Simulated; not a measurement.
# Step by step: reaction energy

Consider the reaction energy. Reaction: Sr(BC)3 (Pm-3n) + K (bcc) → Sr (fcc) + K(BC)3 (Pm-3n). Negative: the products are lower in energy.

K(BC)3 (Pm-3n), 14 atoms in the cell; this is a structure built by hand that this text hasn't matched to a measured one. Conventional cell: a = b = c = 4.847 Å, α = β = γ = 90.00°.

Sr(BC)3 (Pm-3n), 14 atoms in the cell; this is a structure built by hand that this text hasn't matched to a measured one. Conventional cell: a = b = c = 4.879 Å, α = β = γ = 90.00°.

Method: PAW, neutral cells at 0 K with nuclei at rest, on structures from PBE. The program runs with its default PAW set. Other levels take these structures. The lattices are those relaxed with PBE, so at other levels the solids can be strained, which adds to the spread. A dispersion term (D3(BJ), or D4 for r2SCAN) was computed beside these levels and is taken off wherever the name lacks it.

Total energies of the cells in eV, at zero smearing width. They compare only within one column; the weights balance every element.

```json
[
 {"cell": "Sr (fcc)", "atoms": "1", "weight": "+2", "PBE": "-3544.22153", "RPBE": "-3551.02028"},
 {"cell": "K(BC)3 (Pm-3n)", "atoms": "14", "weight": "+1", "PBE": "-5509.67881", "RPBE": "-5531.81350"},
 {"cell": "Sr(BC)3 (Pm-3n)", "atoms": "14", "weight": "−1", "PBE": "-9528.35956", "RPBE": "-9555.58982"},
 {"cell": "K (bcc)", "atoms": "1", "weight": "−2", "PBE": "-1537.78405", "RPBE": "-1542.07899"}
]
```

PBE: 2 × (-3544.22153) + (-5509.67881) − (-9528.35956) − 2 × (-1537.78405) = 5.806 eV; dividing by 2 gives 2.90 eV.

RPBE: 2 × (-3551.02028) + (-5531.81350) − (-9555.58982) − 2 × (-1542.07899) = 5.894 eV; dividing by 2 gives 2.95 eV.

What follows from the PBE value: Per mole of the reaction as written, 2.903 eV × 96.485 = 280.1 kJ.
